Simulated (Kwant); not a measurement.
Kwant, Hückel tight-binding model, one pz orbital an atom, one spin, coherent transport at 0 K. Conductance is in e²/h.

Device: π system c1ccc2c(c1)c1ccccc1c1ccccc21 between two chain leads. The π system is taken as planar. Atoms are numbered from 0 in the order of the SMILES. Site energies (eV, carbon 0): [0.0, 0.0, 0.0, 0.0, 0.0, 0.0, 0.0, 0.0, 0.0, 0.0, 0.0, 0.0, 0.0, 0.0, 0.0, 0.0, 0.0, 0.0]. Bonds (i, j, β in eV): (0,1,-2.4) (1,2,-2.4) (2,3,-2.4) (3,4,-2.4) (4,5,-2.4) (4,6,-2.4) (6,7,-2.4) (7,8,-2.4) (8,9,-2.4) (9,10,-2.4) (10,11,-2.4) (11,12,-2.4) (12,13,-2.4) (13,14,-2.4) (14,15,-2.4) (15,16,-2.4) (16,17,-2.4) (5,0,-2.4) (11,6,-2.4) (17,12,-2.4) (17,3,-2.4). Leads: chains of hopping −3.6 eV, joined by −0.48 eV to atoms 0 and 14.

Site energies and bond integrals are typed Hückel values.

Sweep values stay those of the base run.

One input was changed, with this effect: transmission at E = 0 0.00014 → 3.5e-5.

Which change was it?
(A) contacts moved from atoms [0, 14] to [0, 8]
(B) contacts moved from atoms [0, 14] to [0, 13]
(C) contacts moved from atoms [0, 14] to [0, 2]
(D) contacts moved from atoms [0, 14] to [2, 7]
(E) contacts moved from atoms [0, 14] to [0, 7]
(F) contacts moved from atoms [0, 14] to [0, 9]

A, contacts moved from atoms [0, 14] to [0, 8]
